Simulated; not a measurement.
# Ag on the 1x1 (110) surface of 3C silicon carbide (cut with top plane C + Si), one in a 2x2 cell, started at the site 'over C at depth 1.5 Å'

Host crystal: 3C silicon carbide, with a band gap (PBE, scalar-relativistic without spin-orbit coupling).

These are PBE (plane waves to 420 eV, PAW) values and carry that method's errors.

Slab: 49 atoms, 7.7 Å thick at the start under the adsorbate (thin: gaps and levels are the slab's own); k 3x3x1, smearing 0.01 eV, dipole-corrected; 24 atoms held, the rest relaxed; start symmetry kept, larger cells not searched; spin-polarised, ending with about 0.1 μB a cell, a value that depends on the mesh; orders that need a larger cell were not tried, no spin-orbit, no U, no dispersion correction. The slab is metallic on its mesh, with partly filled levels at the Fermi level. At the end it is bonded to 2 C + 2 Si. In PBE it is, or lies within 0.03 eV of, the lowest of the starts that converged.

adsorption energy against an atom of fcc Ag: 0.62 eV
work function of the top face: 3.92 eV
change of the step from the bottom to the top vacuum level, against the clean slab: -1.13 eV
energy released by relaxation: 0.83 eV
height of the binding atom over the mean of the host atoms within 0.3 Å of the top one: 1.486 Å
nearest host atoms of the binding atom: C at 2.46 Å, C at 2.46 Å, Si at 2.57 Å
largest move of a host atom: 0.16 Å
note: in the relaxation the adsorbate left its starting site by 0.8 Å
cost: about 24 core-minutes (a rough figure)

A negative adsorption energy means that the adsorbate is more stable on the surface than in its reference.
